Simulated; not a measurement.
The reference is TiS2 in the CdI2 type structure (space group P-3m1, No. 164; a = 3.298 Å, c = 5.340 Å; layered, stacked along the Cartesian z axis).

Structures relaxed with PBEsol-D3(BJ), scalar-relativistic without spin-orbit coupling.

Base:

Simulated powder pattern, Cu Kα, λ = 1.54184 Å (kinematic, ideal powder, no thermal factors, no anomalous dispersion; the 10 strongest lines at most, above 2 %, up to 2θ = 90°):

```tsv
2θ (°)	I/Imax (%)	hkl
16.60	33	(001)
35.65	100	(011)
46.56	48	(102)
55.74	26	(110)
58.59	5.6	(111)
61.37	13	(103)
67.95	13	(201)
75.50	10	(022)
79.18	6.7	(113)
87.59	4.6	(023)
```

Perturbation: hydrostatic tension (pressure −1 GPa).

Task: Predict the new powder pattern.

Result: 
Simulated powder pattern, Cu Kα, λ = 1.54184 Å (kinematic, ideal powder, no thermal factors, no anomalous dispersion; the 10 strongest lines at most, above 2 %, up to 2θ = 90°):

```tsv
2θ (°)	I/Imax (%)	hkl
16.43	36	(001)
35.43	100	(011)
46.19	49	(102)
55.47	27	(110)
58.26	6.0	(111)
60.79	14	(103)
67.56	13	(201)
74.98	10	(022)
78.51	6.1	(113)
86.86	5.0	(023)
```

The indices refer to the base's conventional cell; one index is shown for lines that coincide.

Load acts through the strain it causes; cell and atoms are relaxed under it. Whether these cells are dynamically stable was not tested. The final runs are not spin-polarised.
